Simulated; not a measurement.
Worked example: relaxation of cell and atoms of LuF₃ (P-3m1, 4 atoms in the cell).

Method: PBEsol, default PAW files made with PBE (plane waves).

The change in words: atoms on their sites; basis.ecutwfc: 420 eV → 295 eV; relax: default → cell and atoms. Reference geometry:
```
LuF3
1.0
    3.82734     0.00000     0.00000
   -1.91367     3.31457     0.00000
    0.00000     0.00000     4.21981
Lu F
1 3
Direct
  0.00000   0.00000   0.51185
  0.33333   0.66667   0.60999
  0.66667   0.33333   0.39001
  0.00000   0.00000   0.00000
```

Reference input (self-consistent single point, DFT, PBEsol, plane waves, default PAW files made with PBE): basis.ecutwfc = 420 eV; kpoints.mp_grid.grid = 8 8 6; hamiltonian.xc = pbesol; hamiltonian.pseudopotentials = {kind: paw} (the program's default PAW files); scf.occupations.method = fixed. This run's input differs from it in these lines:

Input:
```diff
@@ -7,3 +7,3 @@
   atoms:
-    - { symbol: Lu, position: [0.000000, 0.000000, 0.511849] }
+    - { symbol: Lu, position: [0.000000, 0.000000, 0.500000] }
     - { symbol: F, position: [0.333333, 0.666667, 0.609990] }
@@ -12,3 +12,3 @@
 basis:
-  ecutwfc: 420.0
+  ecutwfc: 295.0
 kpoints:
@@ -20,2 +20,4 @@
   occupations: { method: fixed }
+relax:
+  cell: {}
 output:
```

Output, abridged:

```
   [... SCF lines of the steps left out ...]
relax step   1: F+E_penalty+E_count = -17018.06448208 eV  Δ(F+E_penalty+E_count) = +0.000e0 eV  max|allowed force component| = 8.353e-2 eV/Å  Δτ_max = 0.0000 Å  P = +2.147 GPa  Ω = 53.532 Å³  (8 SCF iters, dr2 threshold 1.00e-7 eV, accepted)
relax step   2: F+E_penalty+E_count = -17017.83694572 eV  Δ(F+E_penalty+E_count) = +2.275e-1 eV  max|allowed force component| = 5.276e-3 eV/Å  Δτ_max = 0.0039 Å  P = -3.583 GPa  Ω = 54.362 Å³  energy of the carried Pulay correction = -2.241e-1 eV  [...]
   [... lines left out ...]
relax step  16: F+E_penalty+E_count = -17018.06113885 eV  Δ(F+E_penalty+E_count) = +3.025e-3 eV  max|allowed force component| = 1.935e-5 eV/Å  Δτ_max = 0.0000 Å  P = -0.002 GPa  Ω = 54.241 Å³  energy of the carried Pulay correction = -3.027e-3 eV  [...]
relax step  17: F+E_penalty+E_count = -17018.06113885 eV  Δ(F+E_penalty+E_count) = -8.695e-10 eV  max|allowed force component| = 1.567e-5 eV/Å  Δτ_max = 0.0000 Å  P = +0.032 GPa  Ω = 54.241 Å³  stress off target by 4.66e-2 GPa  SCF on the basis [...]
basis re-selected at this cell: Δ(F+E_penalty+E_count) = -8.695e-10 eV, ΔP = +0.034 GPa vs the last step
the relaxation is at rest under the 12 symmetry operations that the run kept from its start: a minimum is not shown …
Free energy (F): -17018.061139 eV
Internal energy: -17018.061139 eV  (E = F + TS)
E sigma→0 (E₀):  -17018.061139 eV
Fermi energy:    5.699777 eV
--- Forces (eV/Å), atoms counted from 1 ---
  atom   1  Lu     0.00000000    -0.00000000     0.00000000
  atom   2  F     -0.00000000    -0.00000000     0.00001567
   [... lines left out ...]
  cell:  # Å, volume = 54.2405 Å³
   [... lines left out ...]
  atoms:
    - { symbol: Lu, position: [-1.925929944387236e-34, 9.62964972193618e-35, 0.49999999999999994] }
    - { symbol: F, position: [0.3333333333333333, 0.6666666666666666, 0.611500584038167] }
    - { symbol: F, position: [0.6666666666666666, 0.3333333333333333, 0.3884994159618329] }
    - { symbol: F, position: [-3.6776655997549575e-34, 5.288457130028659e-35, -1.2846569615962799e-20] }
```

The run converged. 

Summary of the result:
* **Free energy E − TS (on the zero of these files)**: -17018.0611 eV
* **Top of the valence band (on the code's own zero)**: 5.70 eV
* **Gap on the k-point mesh**: 6.71 eV
* **Pressure**: 0.03 GPa
* **Final cell**: a = b = 3.8423 Å, c = 4.2424 Å, α = β = 90.00°, γ = 120.00°
* **Final volume per atom**: 13.56 Å³
* **Relaxation steps**: 17

This trigonal cell is not the ambient phase of LuF₃, which is orthorhombic (Pnma). The starting cell comes from a database of computed structures, without a prior relaxation at this level. Its lattice was rescaled by up to half a per cent. Spin-orbit coupling is off. The relaxation keeps the symmetry of its start, so its end need not be a minimum. The program's pressure includes its estimate of the finite-basis (Pulay) stress. Without the estimate this run gives -42.95 GPa. The cutoff lies below the one recommended for these files.

Cost on one core of a shared machine: roughly 50 s.
